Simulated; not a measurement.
Base system: InSe in the beta-GaS type structure (space group P6_3/mmc, No. 194; a = 4.032 Å, c = 16.763 Å; layered, stacked along the Cartesian z axis). Axes: x lies along a and z along c of the hexagonal cell.

All numbers come from DFT with PBE-D3(BJ), PAW potentials and a 420 eV plane-wave cutoff, scalar-relativistic without spin-orbit coupling, earlier PAW set.

Base values:

The gap character comes out as direct at Γ, the band gap is 0.37 eV and the valence-band top at Γ is 0.00, -1.09, -1.09 eV.

Perturbation: the symmetric strain tensor [0.0014 0.0070 -0.0092; 0.0070 -0.0053 0.0158; -0.0092 0.0158 -0.0099]; the atoms relax in the strained cell.

Question: How does this affect the gap character, band gap, stress, largest internal atomic displacement and valence-band top at Γ?

Answer: The gap character remains direct at Γ; the band gap shrinks by 0.04 eV (0.37 eV → 0.33 eV); the stress (xx, yy, zz, yz, xz, xy; compression positive) is (0.20, 0.45, 0.55, -0.26, 0.15, -0.27) GPa; the largest internal atomic displacement amounts to 0.093 Å; the valence-band top at Γ (three highest levels, from the VBM) becomes 0.00, -1.10, -1.12 eV (base: 0.00, -1.09, -1.09 eV).

No phonon test of stability was made. Labels are those of the standard path for the cell's own space group.
